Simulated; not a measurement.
CsI: response to strain

Consider CsI in the CsCl type structure (space group Pm-3m, No. 221).

```yaml
crystal:
  lattice:
    - [4.66692, 0.00000, 0.00000]
    - [0.00000, 4.66692, 0.00000]
    - [0.00000, 0.00000, 4.66692]
  atoms:
    - { symbol: Cs, position: [0.00000, 0.00000, 0.00000] }
    - { symbol: I, position: [0.50000, 0.50000, 0.50000] }
```

Cartesian axes are those of the cell as printed.

Strains are applied to the cell and any free atomic positions relax; under biaxial strain the out-of-plane vector relaxes too; under stress the whole cell relaxes.

Levels (PAW): PBE (420 eV, no spin-orbit coupling); r2SCAN (500 eV, without spin-orbit coupling).

The base cell above is that of PBE; each level relaxes its own structures.

```json
[
 {"case": "biaxial strain −1.76 %, plane normal [001], relaxed out of plane", "band gap, PBE": "3.72 eV", "band gap, r2SCAN": "4.48 eV"},
 {"case": "biaxial strain −1.47 %, plane normal [001], relaxed out of plane", "band gap, PBE": "3.72 eV", "band gap, r2SCAN": "4.50 eV"},
 {"case": "biaxial strain +1.46 %, plane normal [001], relaxed out of plane", "band gap, PBE": "3.56 eV", "band gap, r2SCAN": "4.36 eV"},
 {"case": "biaxial strain +2.46 %, plane normal [111], relaxed out of plane", "band gap, PBE": "3.60 eV", "band gap, r2SCAN": "4.39 eV"},
 {"case": "isotropic strain −5.96 %", "band gap, PBE": "3.99 eV", "band gap, r2SCAN": "4.34 eV"},
 {"case": "isotropic strain −5.13 %", "band gap, PBE": "4.04 eV", "band gap, r2SCAN": "4.40 eV"},
 {"case": "isotropic strain +1.40 %", "band gap, PBE": "3.57 eV", "band gap, r2SCAN": "4.37 eV"},
 {"case": "isotropic strain +2.32 %", "band gap, PBE": "3.50 eV", "band gap, r2SCAN": "4.28 eV"},
 {"case": "strain tensor (xx, yy, zz, yz, xz, xy) = (−0.10, +0.72, −0.07, +1.94, −2.01, +0.26) %", "band gap, PBE": "3.66 eV", "band gap, r2SCAN": "4.48 eV"},
 {"case": "strain tensor (xx, yy, zz, yz, xz, xy) = (−1.44, −0.41, −0.73, +0.22, −0.12, +0.16) %", "band gap, PBE": "3.74 eV", "band gap, r2SCAN": "4.57 eV"},
 {"case": "uniaxial stress, 2 GPa compression along x", "band gap, PBE": "3.37 eV", "band gap, r2SCAN": "4.08 eV"}
]
```

PBE lies below r2SCAN in every row, by 0.35 eV to 0.83 eV. They disagree on the order of isotropic strain −5.96 % and biaxial strain −1.76 %, plane normal [001], relaxed out of plane and of 10 more pairs.

Spin-orbit coupling, missing from the scalar runs, can matter with I. Beyond what the load breaks, stability against distortions was not tested.
